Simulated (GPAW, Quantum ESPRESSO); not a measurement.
Code comparison for CeB2Ir3 (P6/mmm, 6 atoms in the cell)

Self-consistent single point.

```
CELL_PARAMETERS angstrom
      5.56913     0.00000     0.00000
     -2.78457     4.82301     0.00000
      0.00000     0.00000     3.04933
ATOMIC_POSITIONS crystal
  Ce 0.00000 0.00000 0.00000
  B  0.66667 0.33333 0.00000
  B  0.33333 0.66667 0.00000
  Ir 0.50000 0.50000 0.50000
  Ir 0.00000 0.50000 0.50000
  Ir 0.50000 0.00000 0.50000
```
Moments meant for the start (each program seeds them in its own way; μB, in the order of the atoms Ce B B Ir Ir Ir): 1.0 0.0 0.0 0.0 0.0 0.0.

All programs got the same cell, k-point mesh and kind of occupations, and the same starting moments (in GPAW's words: spinpol = true; kpts = 5 5 8; mesh shift (steps) = 0 0 0; occupations.name = fermi-dirac; occupations.width = 0.05 eV); potentials, basis and cutoffs are each program's usual ones.

```csv
code,model,size of the net moment (μB/atom),cutoff
GPAW,"LDA (Perdew-Wang 92), GPAW PAW datasets LDA (gpaw-data 1.0.1)",0.00,950 eV
Quantum ESPRESSO,"LDA (PZ), SSSP 1.1.2 efficiency (PBE) pseudopotentials",0.05,50 Ry
```

The spread over the programs that give each value: size of the net moment within 0.05 μB/atom.

The starting cell comes from a database of computed structures (which also holds hypothetical and non-ambient phases and stackings), without a prior relaxation at this level. On GPAW's run: Spin-orbit coupling is off. The starting moments vanished: the run ended non-magnetic, which need not be the lowest state. The f electrons are in the valence without U or exact exchange, which can misplace them near the Fermi level. Spin-orbit terms, which matter for f shells, are left out.

Question: Why do the programs differ, and what cannot be compared?

Answer: The two runs ended in different magnetic states: GPAW's is non-magnetic, while Quantum ESPRESSO's keeps a small net moment (0.32 μB per cell). So the gap in the moment is no measure of the programs' numerical precision, and these runs do not show which state is lower. The potentials differ too (Quantum ESPRESSO's were made for PBE but used with LDA), and they may affect which state a run reaches. The zero of total energies and Fermi levels follows the potentials and each program's conventions, so they are not compared here. Site moments depend on each program's spheres or projections; the total moment of the cell does not.

Left out of this page: unnamed code (with a known weakness of the program); FLEUR (stopped by limits of time or memory).

Keys are those of the unnamed code.
